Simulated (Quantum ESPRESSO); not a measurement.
Troubleshooting Quantum ESPRESSO: a failed run on VSi2 (P6_422, 9 atoms in the cell). The aim is a self-consistent single point with DFT, PBEsol, plane waves, PseudoDojo standard norm-conserving (PBESOL) pseudopotentials.

Cell that was meant: a = 4.6338 Å, b = 4.6338 Å, c = 6.4482 Å, α = 90.00°, β = 90.00°, γ = 120.00°.

Part of the input:

```fortran
   occupations = 'smearing',
   smearing = 'cold',
   degauss = 0.0036749,
   nbnd = 30,
/
&electrons
   conv_thr = 1.0e-11,
```

Output, abridged:

```
 %%%%%%%%%%%%%%%%%%%%%%%%%%%%%%%%%%%%%%%%%%%%%%%%%%%%%%%%%%%%%%%%%%%%%%%%%%%%%%
     Error in routine setup (1):
     too few bands
 %%%%%%%%%%%%%%%%%%%%%%%%%%%%%%%%%%%%%%%%%%%%%%%%%%%%%%%%%%%%%%%%%%%%%%%%%%%%%%

     stopping ...
```

Task: From the messages shown, name the fault and mend the input.

Result: The fault is too few bands; here the program stops on it instead of giving results. To fix it, raise the band count or leave it to the default. The program stopped before any SCF iteration.

The sound input it was made from differs as follows (other fixes are possible):
```diff
-   nbnd = 30,
```

With that input, the run converged in 18 iterations: free energy E − TS -6714.1961 eV; Fermi level (on the code's own zero) 13.37 eV; pressure -11.03 GPa; largest force (vector length) 0.038 eV/Å (DFT, PBEsol, plane waves, PseudoDojo standard norm-conserving (PBESOL) pseudopotentials).

On the sound input: the starting cell comes from a database of computed structures (which also holds hypothetical and non-ambient phases and stackings), without a prior relaxation at this level. Its lattice was rescaled by a random factor within 2.5 % of one. Spin polarisation is off. With a pressure of about -11 GPa the cell is away from its equilibrium volume at this level.
